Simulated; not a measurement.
# (NaI)n/(KCl)m (110) superlattices, rock salt type

Atoms and period relaxed at a fixed in-plane lattice; gaps on the mesh and listed points. Materials are held in the type named, stable or not.

Computed with PBE (plane waves to 420 eV, PAW). Scalar-relativistic, without spin–orbit coupling; PBE gaps are too small against experiment; with elements this heavy it can move edges by tenths of an eV.

```json
[
 {"n/m": "(1) 1/3", "in-plane lattice": "KCl", "period (Å)": "9.32", "PBE gap (eV)": "3.81"},
 {"n/m": "(2) 3/11", "in-plane lattice": "KCl", "period (Å)": "31.97", "PBE gap (eV)": "3.40"},
 {"n/m": "(3) 7/7", "in-plane lattice": "KCl", "period (Å)": "[?]", "PBE gap (eV)": "3.41"},
 {"n/m": "(4) 7/7", "in-plane lattice": "NaI", "period (Å)": "31.77", "PBE gap (eV)": "3.48"}
]
```

Q: Complete the blanks.

A: 
- (3) 7/7, period (Å): 32.33
